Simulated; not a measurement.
Sn_Mo (monolayer 1H MoS2 host)

These are PBE, PAW (plane waves to 420 eV) values and carry that method's errors. Details: 48-site cell; 3×3×1 Γ-centred k-points; start: the Mo site; no spin–orbit coupling; no magnetic state tried, though the defect cell's gap on this mesh is only about 0.06 eV, so one may lie lower and reduce E_f; finite-size errors of tenths of an eV.

Neighbours after relaxation, in Å: of the Sn atom: S 2.56, S 2.56, S 2.56, S 2.56, S 2.56, S 2.56.

Formation energies E_f are those of the neutral cell. Chemical conditions: S-rich (Δμ(Mo) = -2.70 eV, Δμ(Sn) = -1.21 eV, bounded by SnS2 (P-3m1); only phases computed here count, gases as isolated molecules at 0 K). Reference phases: Mo: bcc Mo, Sn: beta tin.

| charge | moment (μB) | point group | largest move off a lattice site (Å) | E_f, S-rich (eV) |
|---|---|---|---|---|
| 0 | not spin-polarised | D3h | 0.17 | 3.82 |

Point groups are those of the whole cell at tolerances of 0.03 and 0.1 Å ("near" where only the looser one holds); none is given for unsettled states.

All states together cost roughly 40 core-minutes.
